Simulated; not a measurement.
Base system: PdGe in the rock salt structure (space group Fm-3m, No. 225; a hypothetical phase, not in the database extracts checked).

```
PdGe
1.0
    0.00000     2.58303     2.58303
    2.58303     0.00000     2.58303
    2.58303     2.58303     0.00000
Ge Pd
1 1
Direct
  0.00000   0.00000   0.00000
  0.50000   0.50000   0.50000
```

Cartesian axes are those of the cell as printed.

Computed with plane-wave PAW DFT at the r2SCAN level (unnamed code 500 eV), spin-orbit coupling left out.

Strains are applied to the cell and any free atomic positions relax; under biaxial strain the out-of-plane vector relaxes too.

One change was made to it. Results:

```tsv
quantity	base	after
shortest interatomic distance	4.881 bohr	4.862 bohr
pressure (mean of the normal stresses, compression positive)	0.0 GPa	0.5 GPa
energy relative to the base (free energy F)	0 meV/atom	+0.1 meV/atom
```

Q: Which of these changes matches the shifts?
A) uniaxial strain ε_zz = −0.40 %
B) tensor shear ε_yz = +0.73 %
C) biaxial strain −0.49 %, plane normal [111], relaxed out of plane
D) uniaxial strain ε_xx = +4.61 %
E) uniaxial strain ε_xx = +3.46 %

A: A, uniaxial strain ε_zz = −0.40 %. For comparison, the shortest interatomic distance in the other runs: uniaxial strain ε_xx = +3.46 % gives 4.881 bohr; uniaxial strain ε_xx = +4.61 % gives 4.881 bohr; biaxial strain −0.49 %, plane normal [111], relaxed out of plane gives 4.886 bohr; tensor shear ε_yz = +0.73 % gives 4.881 bohr.

Without a gap, meshes like the base's 16×16×16 leave anisotropic stresses uncertain by several tenths of a GPa, and small strain energies with them. No phonon test of stability was made. All final runs are without spin polarisation.
